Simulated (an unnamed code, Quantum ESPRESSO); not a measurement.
## Code comparison for LuN (Fm-3m, 2 atoms in the cell)

Relaxation of cell and atoms.

```
LuN
1.0
    0.00000     2.39079     2.39079
    2.39079     0.00000     2.39079
    2.39079     2.39079     0.00000
Lu N
1 1
Direct
  0.00000   0.00000   0.00000
  0.50000   0.50000   0.50000
```

Shared settings, as the unnamed code writes them: kpoints.mp_grid.grid = 8 8 8; scf.occupations.method = fermi_dirac; scf.occupations.width = 0.05 eV. Potentials and cutoffs stand in the table.

```json
[
 {"code": "Quantum ESPRESSO", "model": "LDA (PZ), PSlibrary PAW (LDA) pseudopotentials", "final volume (Å³/atom)": "12.41", "cutoff": "50 Ry"},
 {"code": "unnamed code", "model": "LDA (PW92), PAW files made with PBE", "final volume (Å³/atom)": "12.62", "cutoff": "default"}
]
```

On the unnamed code's run: spin-orbit coupling is off.

The spread over the programs that give each value: final volume within 0.21 Å³/atom.

The two runs treat Lu's filled 4f shell differently: Quantum ESPRESSO's potential freezes it in the core (16 electrons in the cell), while the unnamed code's run has it among the valence electrons (30 in the cell). The unnamed code's PAW files were also made with another functional than the one used here. Either can shift the volume. The same LDA comes in different parametrisations, which differ slightly. The programs treat the finite-basis stress differently while the cell relaxes: the unnamed code adds an estimate of it.

The starting cell comes from a database of computed structures (which also holds hypothetical and non-ambient phases and stackings), without a prior relaxation at this level. Its lattice was rescaled by a random factor within 2.5 % of one.

Left out of this page: GPAW (not drawn, or without a comparable value).

Keys are those of the unnamed code.
